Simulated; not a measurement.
# How the band gap of cubic perovskite RbCaF3 (cubic form, which distorts at low temperature) moves with the method

No measured value is used here.

```json
[
 {"level (code)": "LDA", "value (eV)": "6.64", "cell (Å³/atom)": "16.45"},
 {"level (code)": "PBE", "value (eV)": "___", "cell (Å³/atom)": "18.40"},
 {"level (code)": "PBE+SOC", "value (eV)": "6.62 (indirect)", "cell (Å³/atom)": "17.65"},
 {"level (code)": "r²SCAN+SOC", "value (eV)": "7.42 (indirect)", "cell (Å³/atom)": "17.65"},
 {"level (code)": "B3LYP (VWN-RPA form)", "value (eV)": "8.92", "cell (Å³/atom)": "17.65"}
]
```

**Question.** What belongs in the gaps?

**Answer.** 
- PBE, value (eV): 6.41

Computed values are for a static lattice. Levels without +SOC have no spin–orbit coupling; where heavier elements are present it shifts gaps, mostly down, and can invert bands.  LDA, PBE: the relaxation could not lower the start's symmetry, so the cell can be a saddle point above a distorted one. Values are at a fixed cell, not relaxed at this level and not confirmed as the measured one; LDA at the level's own equilibrium cell; PBE at the level's own equilibrium cell. Cutoffs and k meshes differ between the levels. The program's density-functional and Hartree–Fock values are scalar-relativistic unless marked +SOC, with PAW data made under PBE.
